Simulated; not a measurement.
## PbS: isotropic strain +1.74 %

Base system: PbS in the rock salt structure (space group Fm-3m, No. 225; a = 5.903 Å).

The change: an isotropic linear strain of +1.74 %, atoms relaxed at fixed cell.

Computed with an electronic-structure code, PBEsol, PAW, cutoff 420 eV, no SOC, earlier PAW set. Settings: 10×10×10 k-points, 0.05 eV Fermi–Dirac smearing.

| quantity | base | changed | shift |
|---|---|---|---|
| volume per atom | 25.71 Å³ | 27.07 Å³ | +1.366 Å³ |
| space group | Fm-3m (No. 225) | Fm-3m (No. 225) | – |
| energy relative to the base (free energy F) | 0 meV/atom | +12 meV/atom | +12 meV/atom |
| band gap | 0.20 eV | 0.39 eV | +0.19 eV |
| gap character | direct at L | direct at L | – |
| mean gap deformation potential ΔEg/Δln V | – | +3.6 eV | – |
| width of the top valence band | 3.57 eV | 3.18 eV | -0.39 eV |
| electron mass | 0.074 mₑ along k, 0.15 mₑ across (at L) | 0.13 mₑ along k, 0.15 mₑ across (at L) | – |
| valley order (the lowest conduction-band minima on the path, energy above the VBM, named in the base's zone) | L along ⟨111⟩ 0.20 eV; a point along ⟨110⟩, about 0.7 Å⁻¹ from Γ 1.15 eV | L along ⟨111⟩ 0.39 eV; a point along ⟨110⟩, about 0.6 Å⁻¹ from Γ 1.27 eV | – |

Final structure:

```yaml
crystal:
  lattice:
    - [0.00000, 3.00277, 3.00277]
    - [3.00277, 0.00000, 3.00277]
    - [3.00277, 3.00277, 0.00000]
  atoms:
    - { symbol: S, position: [0.00000, 0.00000, 0.00000] }
    - { symbol: Pb, position: [0.50000, 0.50000, 0.50000] }
```

Spin-orbit coupling, missing from the scalar runs, can matter with Pb. Effective masses come from finite differences of ±0.01 Å⁻¹. Along k means along the line from Γ to the band edge. Stability against distortions was not tested. A zero or small gap of PbS can be the functional's error rather than a property of the material.
